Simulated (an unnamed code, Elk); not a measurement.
An unnamed-code input for a self-consistent single point of a (001) slab of Hf (cut from a parent of space group no. 194; 4 atoms in the cell) (DFT, PBE, plane waves, PAW files):

Unnamed-code input:
```yaml
crystal:
  lattice:
    - [3.177650, 0.000000, 0.000000]
    - [-1.588825, 2.751926, 0.000000]
    - [0.000000, 0.000000, 19.567600]
  atoms:
    - { symbol: Hf, position: [0.333333, 0.666667, 0.306629] }
    - { symbol: Hf, position: [0.666667, 0.333333, 0.435541] }
    - { symbol: Hf, position: [0.333333, 0.666667, 0.564459] }
    - { symbol: Hf, position: [0.666667, 0.333333, 0.693371] }
kpoints:
  mp_grid:
    grid: [9, 9, 1]
hamiltonian:
  xc: pbe
  pseudopotentials:
    paw: { folder: ./paw }
    kind: paw
scf:
  occupations:
    method: gaussian
    width: 0.05 eV
output:
  forces: true
  eigenvalues: true
  stress: true
```

Problem. Give the Elk input for the same structure, mesh, smearing and functional.

Solution. This is the input that was run; spellings and numerical settings could be chosen otherwise.

```
tasks
  0

xctype
  20

rgkmax
  7.5

gmaxvr
  14.0

nxoapwlo
  1

stype
  0

swidth
  0.00183747

maxscl
  100

scale
  6.00488863

avec
    1.0000000000   -0.0000000158    0.0000000000
   -0.4999999863    0.8660254117    0.0000000000
    0.0000000000    0.0000000000    6.1578835506

atoms
  1
  'Hf.in'
  4
  0.3333333333  0.6666666667  0.3066290000    0.0 0.0 0.0
  0.6666666667  0.3333333333  0.4355410000    0.0 0.0 0.0
  0.3333333333  0.6666666667  0.5644590000    0.0 0.0 0.0
  0.6666666667  0.3333333333  0.6933710000    0.0 0.0 0.0

ngridk
  9 9 1
```

Basis, cutoffs, solver keys and any potentials are the target program's own. This input uses DFT, PBE, all-electron FP-LAPW, Elk's shipped species files, LAPW+lo basis.

The starting cell comes from a database of computed structures (which also holds hypothetical and non-ambient phases and stackings), without a prior relaxation at this level. The slab is cut from that crystal, and its faces are unrelaxed. Its lattice was rescaled in the plane by a random factor within 2.5 % of one. For this run, on top of that: lattice scaled in the plane by 0.98.
